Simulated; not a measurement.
This concerns the formation energy of SrN2 (I4/mmm) from the elements. Reaction: Sr (fcc) + N2 (gas) → SrN2 (I4/mmm). A negative value means that the right-hand side lies lower. The value is per atom of the solid.

SrN2 (I4/mmm), 3 atoms in the cell; this is a cell whose start was taken from, or built on, an entry of a structure database, and that this text hasn't matched to a measured one; metallic (partly filled levels) with PBE, k-point mesh 10×10×10 on the run's own vectors.
```
CELL_PARAMETERS angstrom
      3.84318     0.00000     0.00000
      0.00000     3.84318     0.00000
     -1.92159    -1.92159     3.14525
ATOMIC_POSITIONS crystal
  Sr 0.00000 0.00000 0.00000
  N  0.40065 0.40065 0.80130
  N  0.59935 0.59935 0.19870
```

Sr (fcc, Fm-3m), 1 atom in the cell, k-point mesh 18×18×18 on the run's own vectors. Conventional cell: a = 6.0386 Å, b = 6.0386 Å, c = 6.0386 Å, α = 90.00°, β = 90.00°, γ = 90.00°.

An isolated N2 molecule (singlet) in a box of 11 × 11 × 13 Å.

All numbers come from an electronic-structure code, plane waves with PAW, the program's default PAW set, cutoff 420 eV. The structures are at rest with PBE. Neutral cells; Fermi-Dirac smearing of at most 0.10 eV in the solids, energies taken to zero width. A dispersion term (D3(BJ), or D4 for r2SCAN) was computed beside these levels and is taken off wherever the name lacks it. Space groups of crystals are read within 0.01 Å. Nuclei at rest; no vibrational terms.

### Question
What is the computed value (PBE)?

### Answer
-0.47 eV/atom, for Sr (fcc) + N2 (gas) → SrN2 (I4/mmm).
